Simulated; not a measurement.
Step 1 of the relaxation of Er on the Hf site in polar orthorhombic HfO2 (PBE cell), charge −1: positions (Å) and forces (eV/Å). The numbers are results of HSE06, PAW (plane waves to 420 eV), not measurements. Γ-point k-points, spin-polarised from a moment of 3 μB. The relaxation began from a geometry prepared with PBE, with small random moves.

```
96
Lattice="10.5877 0.0000 0.0000 0.0000 10.1382 0.0000 0.0000 0.0000 10.2024" Properties=species:S:1:pos:R:3:forces:R:3 pbc="T T T"
Er     0.1479     1.3446     1.3210   -0.1922   -0.5980    0.4135
Hf     2.4948     1.3698     3.8768   -0.9378   -0.5187    0.0985
Hf     2.8246     3.7118     1.3298   -0.2491   -0.1443   -0.2562
Hf     5.1077     3.7245     3.8694    0.1445   -0.0108    0.0312
O      0.7271     0.3525     3.2891    0.2888   -0.3722    0.3232
O      1.2812     2.7821     0.0270    0.1825    0.3990   -0.4423
O      1.4705     2.7588     2.6273   -0.0687    0.2714    0.1696
O      1.9746     0.3049     0.5465    0.4857   -0.4692   -0.1021
O      3.3644     4.7362     3.1489    0.0185    0.0499    0.0155
O      3.8841     2.3224     0.0494    0.0093    0.2394    0.0131
O      4.0752     2.3442     2.5928    0.0813    0.1726    0.0467
O      4.5761     4.7256     0.5874    0.0531    0.0250   -0.0031
Hf     0.1814     1.3501     6.4192    0.1407   -0.0604    0.1713
Hf     2.4632     1.3660     8.9953   -0.2294   -0.5333   -0.1361
Hf     2.8158     3.7196     6.4285   -0.1819   -0.1829    0.1353
Hf     5.1168     3.7141     8.9738   -0.0525   -0.0549    0.1072
O      0.6946     0.3574     8.2277    0.0512   -0.4160    0.3212
O      1.2134     2.7348     5.1566    0.0441    0.0805   -0.1869
O      1.4279     2.7118     7.6866    0.1141    0.1743   -0.0049
O      1.9687     0.3699     5.7566    0.1316   -0.0905   -0.1532
O      3.3456     4.7133     8.2550    0.0975   -0.0027   -0.0320
O      3.8630     2.3529     5.1524    0.1636    0.1620   -0.0370
O      4.0918     2.3500     7.6941    0.0474    0.1433   -0.0605
O      4.5819     4.7301     5.6941   -0.0139   -0.0350   -0.0173
Hf     0.1667     6.4154     1.3240    0.1496    0.4075    0.0724
Hf     2.4686     6.4257     3.8658    0.0038    0.0754    0.3345
Hf     2.8322     8.7622     1.3315   -0.2893    0.7602   -0.4151
Hf     5.1187     8.7970     3.8593    0.0264    0.0605    0.1834
O      0.7011     5.4364     3.1693    0.0930    0.0869   -0.1948
O      1.2094     7.7716     0.0390   -0.0545   -0.1969   -0.0230
O      1.4334     7.8107     2.5966   -0.0272   -0.3285   -0.0034
O      1.9517     5.4371     0.6236   -0.1600   -0.0895    0.0482
O      3.3709     9.7969     3.1320    0.0982   -0.0257    0.0060
O      3.8659     7.4060     0.0379    0.0750    0.0688    0.0341
O      4.0858     7.4088     2.5969   -0.0690    0.0223   -0.0995
O      4.6183     9.7725     0.6019    0.0212   -0.0761   -0.0365
Hf     0.1826     6.4160     6.4267    0.0564   -0.0432    0.0962
Hf     2.4680     6.4107     8.9808   -0.0574    0.1220    0.0845
Hf     2.8288     8.7930     6.4352   -0.1260    0.2332    0.1202
Hf     5.1277     8.7849     8.9673   -0.2885    0.1514    0.0828
O      0.7086     5.4136     8.2541   -0.0413   -0.0127    0.0505
O      1.2104     7.7948     5.1548    0.0429   -0.1960   -0.0695
O      1.4527     7.7747     7.6956    0.0081   -0.1051   -0.0854
O      1.9447     5.4172     5.7039   -0.0254    0.0655   -0.0979
O      3.3776     9.7912     8.2405    0.0398   -0.0019    0.0203
O      3.8626     7.4197     5.1425   -0.0758    0.0380   -0.0909
O      4.0912     7.4039     7.6955    0.0351    0.0840   -0.0201
O      4.5919     9.7960     5.6828    0.0597    0.0494   -0.0198
Hf     5.4631     1.3510     1.3181    0.0739   -0.0834    0.1788
Hf     7.7770     1.3858     3.8862    0.0020   -0.2912   -0.4886
Hf     8.1259     3.7457     1.3336   -0.4530   -0.5804    0.1711
Hf    10.4140     3.7263     3.8433    0.1033   -0.3418    0.7801
O      6.0075     0.3514     3.1518    0.1158    0.0200   -0.0166
O      6.4878     2.7135     0.0466   -0.0471    0.0725   -0.1668
O      6.6996     2.7384     2.5928    0.0121    0.0046    0.0241
O      7.2459     0.3775     0.6053   -0.1987   -0.1088   -0.0983
O      8.6544     4.7708     3.1427    0.0266   -0.0216   -0.0972
O      9.1061     2.4042    -0.0167   -0.2692    0.4195    0.4140
O      9.2897     2.3944     2.6799    0.0290    0.4116   -0.4760
O      9.8714     4.7056     0.6382    0.2585    0.0949   -0.1072
Hf     5.4720     1.3478     6.4156   -0.0913   -0.0340    0.1796
Hf     7.7459     1.3704     8.9792    0.4902   -0.3093   -0.1615
Hf     8.1224     3.7240     6.4241    0.2747   -0.0663    0.1280
Hf    10.4072     3.7210     9.0085    0.2698   -0.4752   -0.4100
O      5.9967     0.3460     8.2368    0.0618   -0.0132   -0.0393
O      6.5083     2.7370     5.1464    0.0073   -0.1240   -0.0044
O      6.7311     2.7244     7.6977   -0.0219    0.0079   -0.1120
O      7.2397     0.3501     5.6873   -0.1393    0.0285    0.0481
O      8.6554     4.7316     8.2376   -0.0013    0.0412    0.0254
O      9.1588     2.3435     5.1663   -0.1009    0.2246    0.1094
O      9.3842     2.3439     7.7027   -0.1101    0.2841   -0.1422
O      9.8800     4.7291     5.6953   -0.0548   -0.0010   -0.0830
Hf     5.4629     6.4185     1.3172    0.0712   -0.0535    0.1144
Hf     7.7620     6.4338     3.8673   -0.0939    0.0712    0.1508
Hf     8.1094     8.7998     1.2934    0.4345   -0.0895    0.2396
Hf    10.3869     8.7704     3.8944    0.5372    0.9231   -0.2272
O      5.9977     5.4146     3.1457    0.0771    0.0588   -0.0847
O      6.5111     7.7847     0.0452    0.0018   -0.0180   -0.0984
O      6.7185     7.7940     2.6018   -0.0062   -0.0741   -0.1250
O      7.2110     5.4035     0.5807   -0.0166    0.0273   -0.0067
O      8.6978     9.8267     3.0971   -0.4544    0.0791    0.1052
O      9.1496     7.3377     0.0408   -0.1129   -0.0842   -0.1321
O      9.3635     7.4246     2.5860   -0.0220   -0.0409   -0.0229
O      9.8119     9.6791     0.5000   -0.1239    0.0013    0.1243
Hf     5.4687     6.4165     6.4178   -0.0288    0.0804    0.0286
Hf     7.7633     6.4057     8.9656   -0.0373    0.1365    0.0239
Hf     8.1070     8.7949     6.4189    0.2170    0.1331    0.2636
Hf    10.3815     8.7630     8.9696    0.3940    0.6756    0.0005
O      6.0000     5.4062     8.2382    0.0178   -0.0111   -0.0287
O      6.5006     7.7955     5.1470    0.0183   -0.0490   -0.0520
O      6.7265     7.7926     7.6933    0.0136   -0.1618    0.0217
O      7.2318     5.4198     5.6939   -0.0194   -0.0296   -0.0080
O      8.6379     9.7909     8.2250   -0.2432    0.0963   -0.0333
O      9.1512     7.4125     5.1491   -0.1253    0.0474   -0.1184
O      9.3750     7.4139     7.6885   -0.1391   -0.1062   -0.1272
O      9.8778     9.7818     5.7119   -0.2201   -0.1493   -0.0554
```

The cell's energy here lies 0.27 eV above the relaxed end, reached after 4 steps.
